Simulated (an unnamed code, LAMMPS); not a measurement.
# Si well of 20 atomic layers along [001] in random Si0.8Ge0.2, Ge share that oscillates in the well

Cell 16.58 × 16.58 × 60.43 Å, Si688Ge104, 792 atoms. Prepared with Tersoff's 1989 multicomponent potential (SiCGe.tersoff) (LAMMPS): minimisation. 

The cell was held fixed in both runs, so only the atoms' positions could change. That structure was relaxed on with PBE, support functions at accuracy medium on the grid of 370 eV run with the unnamed code. Basis: localised support functions (accuracy medium) on a full density matrix. k-points: zone centre alone; occupations: Fermi-Dirac, 0.010 eV; spin polarisation not allowed. No spin-orbit coupling.

**Question.** What does DFT change in the classical structure?

**Answer.** The energy falls by 0.2 meV an atom over 2 steps; atoms move by 0.008 Å root mean square, 0.02 Å at most. Forces of 0.01 to 0.02 eV/Å remain on many atoms, so this is a short, partial relaxation, and a tighter one could move them somewhat further.
```csv
quantity,classical minimum,after DFT steps
4-fold atoms (%),100.0,100.0
spread of bond angles (°),0.7,0.9
```
